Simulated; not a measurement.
Base system: AlN in the zinc blende structure (space group F-43m, No. 216; a = 4.403 Å). Axes: x, y, z lie along the cube axes.

All numbers come from PBE, no spin-orbit coupling.

Strains are applied to the cell and any free atomic positions relax.

One change was made to it. Results:

| quantity | base | after |
|---|---|---|
| shortest interatomic distance | 1.907 Å | 1.897 Å |
| smallest direct gap | 3.98 eV | 3.81 eV |
| band gap | 3.31 eV | 3.14 eV |
| energy relative to the base (free energy F) | 0 meV/atom | +6.9 meV/atom |

Question: Name the change that was made.
A. tensor shear ε_xy = +1.14 %
B. tensor shear ε_xy = +1.71 %
C. tensor shear ε_xy = +0.29 %
D. tensor shear ε_xy = +2.00 %

Answer: B, tensor shear ε_xy = +1.71 %. For comparison, the energy relative to the base in the other runs: tensor shear ε_xy = +2.00 % gives +9.5 meV/atom; tensor shear ε_xy = +0.29 % gives +0.2 meV/atom; tensor shear ε_xy = +1.14 % gives +3.1 meV/atom.

Whether these cells are dynamically stable was not tested. This is not the structure that AlN has at room temperature and ambient pressure.
